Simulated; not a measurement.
The parent structure is RbCl in the rock salt structure (space group Fm-3m, No. 225; a = 6.6138 Å). Axes: x, y, z lie along the cube axes.

All numbers come from r2SCAN (plane waves to 500 eV, PAW, no spin-orbit coupling).

Free-standing slabs (2 atom(s) a layer) normal to the z axis with 15 Å of vacuum; in-plane cell held at bulk.

One change was made to it. Results:

The gap character is direct at Γ; the shortest interatomic distance shrinks by 0.061 bohr to 6.188 bohr; the band gap shrinks by 0.08 eV to 5.47 eV.

**Question.** Which change produced these results?
A. 1 layer
B. 2 layers
C. 7 layers

**Answer.** C, 7 layers. For comparison, the shortest interatomic distance in the other runs: 2 layers gives 6.142 bohr; 1 layer gives 6.249 bohr.

No phonon test of stability was made. k-point labels follow each cell's own Brillouin zone.

The program is a quantum-chemistry and plane-wave code.
